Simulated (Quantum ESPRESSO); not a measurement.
Worked example: self-consistent single point of GeSe (Pnma, 8 atoms in the cell) in Quantum ESPRESSO.

Method: PBEsol, PSlibrary PAW (PBE) pseudopotentials (plane waves; Quantum ESPRESSO).

```xyz
8
Lattice="11.1784 0.0000 0.0000 0.0000 3.7611 0.0000 0.0000 0.0000 4.6322" Properties=species:S:1:pos:R:3 pbc="T T T"
Ge     1.4431     0.9403     0.5512
Ge     9.7352     2.8208     4.0809
Ge     4.1461     2.8208     2.8673
Ge     7.0323     0.9403     1.7649
Se     9.4936     0.9403     2.3877
Se     1.6848     2.8208     2.2444
Se     7.2740     2.8208     0.0717
Se     3.9044     0.9403     4.5605
```

Reference input (self-consistent single point, DFT, PBEsol, plane waves, PSlibrary PAW (PBE) pseudopotentials): ecutwfc = 30 Ry; ecutrho = 180 Ry; occupations = fixed; input_dft = pbesol; potentials = {Ge: Ge.pbe-n-kjpaw_psl.1.0.0.UPF, Se: Se.pbe-n-kjpaw_psl.1.0.0.UPF}; K_POINTS = automatic 2 4 3 0 0 0; nbnd = 22; conv_thr = 1e-10 Ry; mixing_beta = 0.3. This run's input differs from it in these lines:

```diff
@@ -38,3 +38,3 @@
 K_POINTS {automatic}
-2 4 3  0 0 0
+3 7 6  0 0 0
```

Log, with long lists cut:

```
     Self-consistent Calculation

     iteration #  1     ecut=    30.00 Ry     beta= 0.30

     Threshold (ethr) on eigenvalues was too large:
     Diagonalizing with lowered threshold

     total energy              =   -1388.52224961 Ry
     estimated scf accuracy    <       0.10287159 Ry

     iteration #  2     ecut=    30.00 Ry     beta= 0.30

     total energy              =   -1388.52613564 Ry
     estimated scf accuracy    <       0.02366190 Ry

     iteration #  3     ecut=    30.00 Ry     beta= 0.30

     total energy              =   -1388.52724211 Ry
     estimated scf accuracy    <       0.00561137 Ry

   [... 9 blocks of this kind left out ...]

     iteration # 13     ecut=    30.00 Ry     beta= 0.30

     total energy              =   -1388.52769427 Ry
     estimated scf accuracy    <          1.1E-10 Ry

     iteration # 14     ecut=    30.00 Ry     beta= 0.30
     End of self-consistent calculation

     highest occupied, lowest unoccupied level (ev):     5.3872    6.1356

!    total energy              =   -1388.52769427 Ry
     estimated scf accuracy    <          2.3E-12 Ry

     convergence has been achieved in  14 iterations

     Forces acting on atoms (cartesian axes, Ry/au):

     atom    1 type  1   force =    -0.01128233   -0.00000000   -0.01005183
     atom    2 type  1   force =     0.01128233   -0.00000000    0.01005183
     atom    3 type  1   force =     0.01128233    0.00000000   -0.01005183
     atom    4 type  1   force =    -0.01128233    0.00000000    0.01005183
     atom    5 type  2   force =     0.00774329    0.00000000   -0.01027941
     atom    6 type  2   force =    -0.00774329    0.00000000    0.01027941
   [... lines left out ...]

     Total force =     0.039697     Total SCF correction =     0.000001

          total   stress  (Ry/bohr**3)                   (kbar)     P=       -0.67
  -0.00001254   0.00000000   0.00000000           -1.84        0.00        0.00
   0.00000000   0.00002124   0.00000000            0.00        3.12        0.00
   0.00000000   0.00000000  -0.00002244            0.00        0.00       -3.30

   JOB DONE.
```

The run converged in 14 iterations. Against the reference run the free energy goes down by 8.6 meV/atom, the pressure goes from 0.09 to -0.07 GPa, the largest force goes from 0.375 to 0.389 eV/Å and the gap on the mesh moves little (0.739 to 0.748 eV).

The starting cell comes from a database of computed structures (which also holds hypothetical and non-ambient phases and stackings), without a prior relaxation at this level. Its lattice was rescaled by a random factor within 2.5 % of one.

Cost on one core of a shared machine: roughly 40 s.
